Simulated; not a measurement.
Native point defects in rock-salt TiN, N-rich limit (Δμ(N) = 0.00 eV, Δμ(Ti) = -3.43 eV), neutral cells.

Calculation: PBE, PAW (plane waves to 420 eV). Details: 64-site cell; 4×4×4 shifted k-points; no Hubbard U; energies good to tenths of an eV; the relaxation kept the symmetry of the starting site.

```
defect            charge  E_f (eV)
----------------  ------  --------
Ti on the N site       0     15.04
Ti vacancy             0     -0.07
Ti interstitial        0     12.06
```

In order: Ti vacancy: -0.066 eV; Ti interstitial: 12.06 eV; Ti on the N site: 15.04 eV. Not listed: defects that were not run. The cheapest of those listed is Ti vacancy.
